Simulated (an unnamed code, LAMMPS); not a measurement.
Crystalline C, 1000 atoms, one frame of classical dynamics at 1500 K, cell scaled from the potential's lattice parameter to the PBE one and held. Cell 17.86 × 17.86 × 17.86 Å, C1000, 1000 atoms. Prepared with Erhart-Albe potential (SiC_Erhart-Albe.tersoff) run with LAMMPS: 30 ps at 1500 K at fixed volume, last frame. 

Basis: localised support functions (accuracy medium) on a full density matrix. k-points: zone centre alone; occupations: Fermi-Dirac, 0.13 eV; spin polarisation not allowed. No spin-orbit coupling.

Problem. Give the bonding at the level PBE, support functions at accuracy medium on the grid of 420 eV (unnamed code).

Solution. 
* **coordination (neighbours within 1.785 Å)**: 100.0 % 4-fold
* **C-C bonds, mean ± spread**: 1.550 ± 0.059 Å
* **bond angles, mean ± spread**: 109.4° ± 3.7°
* **pressure (static part)**: 4.65 GPa
